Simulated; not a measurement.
zinc blende ZnSe, (001) cell, strained to AlP (held in plane at the lattice of AlP): strain -3.91 and -3.91 % in plane, +4.32 % along the normal after relaxing.

```
CELL_PARAMETERS angstrom
      3.89517     0.00000     0.00000
      0.00000     3.89517     0.00000
      0.00000     0.00000     5.98055
ATOMIC_POSITIONS crystal
  Zn 0.00000 0.00000 0.00000
  Se 0.50000 0.00000 0.25000
  Zn 0.50000 0.50000 0.50000
  Se 0.00000 0.50000 0.75000
```

Values marked by level come from PBE (plane waves to 420 eV, PAW); HSE06 (plane waves to 420 eV, PAW). Geometries and values that name no level are of the first. No spin–orbit coupling; PBE gaps are too small against experiment. Its k-point mesh 8×8×5, Fermi–Dirac width 0.01 eV. HSE06 ran on meshes of its own (5×5×4); its edges and gaps are taken over the mesh and over extra points off it, mostly where PBE has its edges.

All levels ran on one geometry.

```
level   mesh  gap (eV)  valence edge over the mean potential (eV)  conduction edge (eV)
-----  -----  --------  -----------------------------------------  --------------------
PBE    8×8×5      1.15                                       1.80                  2.95
HSE06  5×5×4         ?                                          ?                     ?
```

Question: Fill in the missing entries.

Answer: 
- HSE06, gap (eV): 2.27
- HSE06, valence edge over the mean potential (eV): 1.16
- HSE06, conduction edge (eV): 3.43
